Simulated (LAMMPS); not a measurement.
System: Si (diamond structure), 1728 atoms, at 1010 K and 5 GPa, heated as the crystal.

Level of theory: classical MD, pair style tersoff, file SiCGe.tersoff (SiCGe.tersoff-Si(D)-Ge), run in LAMMPS.

| r (Å) | g(r) |
|---|---|
| 1.980 | 0.000 |
| 2.020 | 0.001 |
| 2.060 | 0.013 |
| 2.100 | 0.081 |
| 2.140 | 0.337 |
| 2.180 | 1.17 |
| 2.220 | 2.47 |
| 2.260 | 4.12 |
| 2.300 | 5.11 |
| 2.340 | 5.13 |
| 2.380 | 4.14 |
| 2.420 | 2.82 |
| 2.460 | 1.57 |
| 2.500 | 0.827 |
| 2.540 | 0.363 |
| 2.580 | 0.150 |
| 2.620 | 0.064 |
| 2.660 | 0.026 |
| 2.700 | 0.007 |
| 2.740 | 0.002 |
| 2.780 | 0.000 |
| 2.820 | 0.000 |
| 2.860 | 0.000 |
| 2.900 | 0.000 |
| 2.940 | 0.000 |
| 2.980 | 0.000 |
| 3.020 | 0.000 |
| 3.060 | 0.000 |
| 3.100 | 0.000 |
| 3.140 | 0.000 |
| 3.180 | 0.001 |
| 3.220 | 0.001 |
| 3.260 | 0.003 |
| 3.300 | 0.011 |
| 3.340 | 0.022 |
| 3.380 | 0.058 |
| 3.420 | 0.116 |
| 3.460 | 0.238 |
| 3.500 | 0.449 |
| 3.540 | 0.717 |
| 3.580 | 1.14 |
| 3.620 | 1.65 |
| 3.660 | 2.27 |
| 3.700 | 2.85 |
| 3.740 | 3.25 |
| 3.780 | 3.50 |
| 3.820 | 3.51 |
| 3.860 | 3.20 |
| 3.900 | 2.76 |
| 3.940 | 2.21 |
| 3.980 | 1.62 |
| 4.020 | 1.16 |
| 4.060 | 0.811 |
| 4.100 | 0.635 |
| 4.140 | 0.601 |
| 4.180 | 0.668 |
| 4.220 | 0.888 |
| 4.260 | 1.19 |
| 4.300 | 1.48 |
| 4.340 | 1.81 |
| 4.380 | 2.07 |
| 4.420 | 2.20 |
| 4.460 | 2.25 |
| 4.500 | 2.20 |
| 4.540 | 1.97 |
| 4.580 | 1.69 |
| 4.620 | 1.34 |
| 4.660 | 1.01 |
| 4.700 | 0.714 |
| 4.740 | 0.502 |
| 4.780 | 0.298 |
| 4.820 | 0.191 |
| 4.860 | 0.110 |
| 4.900 | 0.071 |
| 4.940 | 0.056 |
| 4.980 | 0.070 |
| 5.020 | 0.096 |
| 5.060 | 0.143 |
| 5.100 | 0.216 |
| 5.140 | 0.293 |
| 5.180 | 0.410 |
| 5.220 | 0.502 |
| 5.260 | 0.612 |
| 5.300 | 0.690 |
| 5.340 | 0.750 |
| 5.380 | 0.762 |
| 5.420 | 0.754 |
| 5.460 | 0.707 |
| 5.500 | 0.663 |
| 5.540 | 0.630 |
| 5.580 | 0.653 |
| 5.620 | 0.683 |
| 5.660 | 0.802 |
| 5.700 | 0.957 |
| 5.740 | 1.15 |
| 5.780 | 1.29 |
| 5.820 | 1.40 |
| 5.860 | 1.39 |
| 5.900 | 1.33 |
| 5.940 | 1.20 |
| 5.980 | 0.994 |
| 6.020 | 0.788 |

The data show:
- state found: crystal; no diffusion seen in 30 ps
- first peak of g(r): 2.32 Å, height 5.1
- coordination number: 4.00 (counted to 2.94 Å)

Caution: a run this short can hold a crystal over, or a liquid under, the potential's own melting point, which these runs don't give.
